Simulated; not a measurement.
A periodic model of amorphous Al28O42Ag:

```
AgAl28O42
1.0
    9.21129     0.00000     0.00000
    0.00000     9.21129     0.00000
    0.00000     0.00000     9.21129
Al O Ag
28 42 1
Direct
  0.55680   0.26809   0.93449
  0.59161   0.75685   0.48397
  0.65518   0.80549   0.79121
  0.10652   0.90260   0.91121
  0.35364   0.83569   0.70067
  0.35649   0.73281   0.27392
  0.05374   0.31874   0.91408
  0.69106   0.72332   0.12021
  0.54249   0.13124   0.57391
  0.06894   0.63968   0.09991
  0.87797   0.60934   0.58619
  0.27764   0.24523   0.17915
  0.79060   0.03103   0.99757
  0.50464   0.47128   0.15394
  0.04886   0.88242   0.58274
  0.77270   0.41597   0.30117
  0.89156   0.80074   0.31060
  0.69497   0.36553   0.63961
  0.81987   0.11514   0.42142
  0.01503   0.11867   0.19706
  0.37906   0.64371   0.92724
  0.55871   0.05216   0.19556
  0.18780   0.49201   0.67864
  0.87601   0.07114   0.72043
  0.30548   0.16428   0.73953
  0.41984   0.44011   0.43602
  0.79905   0.51205   0.94501
  0.29107   0.00660   0.41559
  0.45168   0.44437   0.96695
  0.73890   0.97584   0.81903
  0.70275   0.39298   0.82847
  0.62491   0.09195   0.38021
  0.70871   0.69938   0.63320
  0.41205   0.92017   0.29052
  0.30286   0.63647   0.73886
  0.18994   0.73509   0.97665
  0.43116   0.16819   0.09904
  0.52154   0.90242   0.59886
  0.70457   0.74649   0.32893
  0.92975   0.19712   0.84619
  0.66640   0.91759   0.10243
  0.98906   0.48933   0.98710
  0.98978   0.87867   0.76162
  0.47457   0.79648   0.85397
  0.17201   0.69670   0.25422
  0.90222   0.72523   0.13881
  0.90511   0.98776   0.29824
  0.20417   0.32327   0.79054
  0.34605   0.12940   0.54968
  0.18632   0.11320   0.29656
  0.33239   0.41594   0.24443
  0.72906   0.68818   0.92462
  0.88534   0.25360   0.29514
  0.11606   0.24760   0.07944
  0.25014   0.98732   0.80531
  0.51961   0.34547   0.57548
  0.95937   0.74801   0.48113
  0.23194   0.86535   0.53633
  0.71632   0.50692   0.12506
  0.98639   0.99598   0.03715
  0.79522   0.45833   0.49992
  0.49202   0.16596   0.78477
  0.24330   0.43260   0.51181
  0.74068   0.17543   0.60572
  0.96698   0.05389   0.55031
  0.69190   0.18596   0.05448
  0.00301   0.53494   0.70215
  0.44475   0.64414   0.42728
  0.47209   0.66841   0.12475
  0.58096   0.39888   0.31563
  0.06821   0.46854   0.34749
```

These are PBE, scalar-relativistic without spin-orbit coupling (plane waves to 420 eV, PAW) values and carry that method's errors. Neutral PBE cell, which sets geometry, pressure and energy: sampling: a 2×2×2 Γ-centred mesh; Fermi-Dirac width 0.02 eV; collinear spin, started from a total moment of 1 μB. In the spin-polarised cell the level spacing at the Fermi energy can part levels of unlike spin.

The cell was made by melting and quenching with the CHGNet potential and then relaxed with DFT. O atoms were pushed apart under 1.9 Å during the dynamics, to hinder bonds among them. The hot cell started wider than the set density and was brought back towards it in steps. It is the lowest in DFT energy of 2 quenches. It is a model cell: composition and starting density were chosen by hand, and all elements were melted together. No dispersion term was used. Its density started from a set value of 3.26 and ended at 3.26 g/cm³. Cooling (nominally 340 K/ps over its main leg) ran many orders faster than in experiment, which tends to leave more defects and strain. Values belong to this one cell and scatter from quench to quench. The volume was held where the preparation left it.

Question: Give the pressure, the energy against reference phases and the spacing of the highest filled and lowest empty levels.

Answer: 
```yaml
Pressure on a 2×2×2 Γ-centred mesh: 2.61 GPa
Largest force and stress component on that mesh (the relaxation ran on the zone centre alone): 0.26 eV/Å and 4.8 GPa
Energy relative to corundum + fcc Ag (lowest mix at this level among the phases computed, not always the ambient ones): 0.219 eV/atom
Level spacing at the Fermi energy on a 2×2×2 Γ-centred mesh (PBE): within the smearing (under twice its width)
net_moment: 0.75 μB
```

Question: At PBE and the zone centre, how localised are the states just below and above the Fermi level (participation number: the atoms over which a state spreads)?

Answer: The highest filled state is spread over 11.1 atoms' worth, largest on Ag71, with weights by element (charge in smoothed Voronoi cells) O 0.46, Al 0.29, Ag 0.25. The lowest empty state is spread over 16.8 atoms' worth, largest on Ag71, with weights by element (charge in smoothed Voronoi cells) O 0.48, Al 0.32, Ag 0.20.

On the 2×2×2 mesh the levels at the Fermi energy are partly filled, while at the zone centre alone the highest filled and lowest empty levels lie 0.40 eV apart. A closed spacing in one fast-quenched cell at PBE doesn't show the material to be a metal.

Neighbours within Al-Al 2.66 Å, Al-O 2.48 Å, Al-Ag 2.93 Å, O-O 1.58 Å, O-Ag 2.53 Å, Ag-Ag 3.19 Å count as bonded. Two cations that share two anions don't count as bonded, nor two that share one unless they lie closer than Al-Al 2.59 Å, Al-Ag 2.85 Å, Ag-Ag 3.10 Å.
